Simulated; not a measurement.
**MoSi2: response to strain and stress**

Take MoSi2 (space group I4/mmm, No. 139) as the base.

```
MoSi2
1.0
   -1.60086     1.60086     3.90929
    1.60086    -1.60086     3.90929
    1.60086     1.60086    -3.90929
Mo Si
1 2
Cartesian
  0.00000   0.00000   0.00000
  0.00000   0.00000   2.62155
  0.00000   0.00000   5.19702
```

Cartesian axes are those of the cell as printed.

Atoms relax in every strained cell; under biaxial strain the out-of-plane vector relaxes, under stress the whole cell.

Calculations: plane-wave PAW DFT at the r2SCAN level (unnamed code 500 eV), no SOC.

Q: Only one of these changes the space group of the base. Which?
A. tensor shear ε_yz = +0.98 %
B. isotropic strain −0.81 %
C. 1 GPa uniaxial tension along z
D. biaxial strain +1.48 %, plane normal [001]
E. biaxial strain +0.99 %, plane normal [001]

A: A, tensor shear ε_yz = +0.98 %. Computed: biaxial strain +0.99 %, plane normal [001]: I4/mmm (No. 139); isotropic strain −0.81 %: I4/mmm (No. 139); biaxial strain +1.48 %, plane normal [001]: I4/mmm (No. 139); tensor shear ε_yz = +0.98 %: C2/m (No. 12); 1 GPa uniaxial tension along z: I4/mmm (No. 139)

Relaxations keep the symmetry that start and load share; stability was not tested.
